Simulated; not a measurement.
Start of a relaxation of CdGe(As,P)2 alloy cell CdAsGeP (chalcopyrite start), prepared with a machine-learned potential:

```xyz
16
Lattice="5.9417 0.0000 0.0000 0.0000 5.9417 0.0000 0.0000 0.0000 11.2535" Properties=species:S:1:pos:R:3 pbc="T T T"
Cd     0.0000     0.0000     0.0000
Cd     2.9709     2.9709     5.6267
Cd     0.0000     2.9709     2.9775
Cd     2.9709     0.0000     8.2759
Ge     0.0000     0.0000     5.6267
Ge     2.9709     2.9709     0.0000
Ge     2.9709     0.0000     3.0116
Ge     0.0000     2.9709     8.2419
P      1.2949     1.4714     6.9392
As     4.2940     4.4670     1.5000
As     4.4670     1.6477     9.7535
P      1.4714     4.6469     4.3143
As     1.6477     1.4747     1.5000
P      4.6469     4.4703     6.9392
P      4.4703     1.2949     4.3143
As     1.4747     4.2940     9.7535
```

The numbers are results of PBE (plane waves to 420 eV, PAW), not measurements. Spin–orbit coupling is left out. Its k-point mesh 4×4×2, Fermi–Dirac width 0.01 eV.

Held fixed: nothing of the cell; free forces relaxed under 0.03 eV/Å.

Question: What does it relax into, and how much energy is released?

Answer: The energy falls by 0.066 eV, and the end has space group P-4, which the start had and the run cannot lower.

```xyz
16
Lattice="5.9202 0.0000 0.0000 0.0000 5.9202 0.0000 0.0000 0.0000 11.2332" Properties=species:S:1:pos:R:3 pbc="T T T"
Cd     0.0000     0.0000     0.0000
Cd     2.9601     2.9601     5.6166
Cd     0.0000     2.9601     2.9835
Cd     2.9601     0.0000     8.2497
Ge     0.0000     0.0000     5.6166
Ge     2.9601     2.9601     0.0000
Ge     2.9601     0.0000     2.9010
Ge     0.0000     2.9601     8.3323
P      1.2747     1.4904     6.9595
As     4.3006     4.4273     1.4659
As     4.4273     1.6196     9.7674
P      1.4904     4.6456     4.2737
As     1.6196     1.4929     1.4659
P      4.6456     4.4299     6.9595
P      4.4299     1.2747     4.2737
As     1.4929     4.3006     9.7674
```
